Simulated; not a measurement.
The parent structure is Mg2Ge in the anti-fluorite structure (space group Fm-3m, No. 225; a = 6.421 Å).

Modification: hydrostatic tension (pressure −1 GPa).

Levels (PAW): PBE (420 eV, scalar-relativistic without spin-orbit coupling); HSE06 (420 eV, without spin-orbit coupling); PBE+SOC (420 eV, spin-orbit coupling included).

One geometry, relaxed with PBE, under each level:

Notes on the quantities. hole mass: degenerate bands, along [100].

The valence-band top lists the three highest levels at Γ (Kramers pairs under SOC), from the VBM.

```json
[
 {"level": "PBE", "band gap": "0.18 eV", "lowest conduction level above the VBM at special points": "X 0.18 eV; K 0.69 eV; U 0.69 eV; Γ 0.83 eV", "valence-band top at Γ": "0.00, 0.00, 0.00 eV", "electron mass": "0.55 mₑ along k, 0.19 mₑ across (at X)", "hole mass": "–", "pressure": "-1.00 GPa"},
 {"level": "HSE06", "band gap": "(withheld)", "lowest conduction level above the VBM at special points": "(withheld)", "valence-band top at Γ": "–", "electron mass": "–", "hole mass": "–", "pressure": "–"},
 {"level": "PBE+SOC", "band gap": "0.12 eV", "lowest conduction level above the VBM at special points": "X 0.12 eV; K 0.63 eV; U 0.63 eV; Γ 0.77 eV", "valence-band top at Γ": "0.00, 0.00, -0.19 eV", "electron mass": "0.55 mₑ along k, 0.19 mₑ across (at X)", "hole mass": "0.081, 0.33 mₑ (at Γ)", "pressure": "-1.01 GPa"}
]
```

Give the withheld HSE06 results.


- HSE06, band gap: 0.54 eV
- HSE06, lowest conduction level above the VBM at special points: X 0.54 eV; K 1.12 eV; U 1.12 eV; Γ 1.46 eV

Single points use the geometry relaxed with PBE. HSE06 gaps are upper bounds (no full band path). Differences between runs with and without spin-orbit coupling are approximate. Load acts through the strain it causes; cell and atoms are relaxed under it. Masses are band curvatures over ±0.01 Å⁻¹ around the edge. Along k means along the line from Γ to the band edge. No phonon test of stability was made. The zero or small gap of Mg2Ge can change with the level of theory.
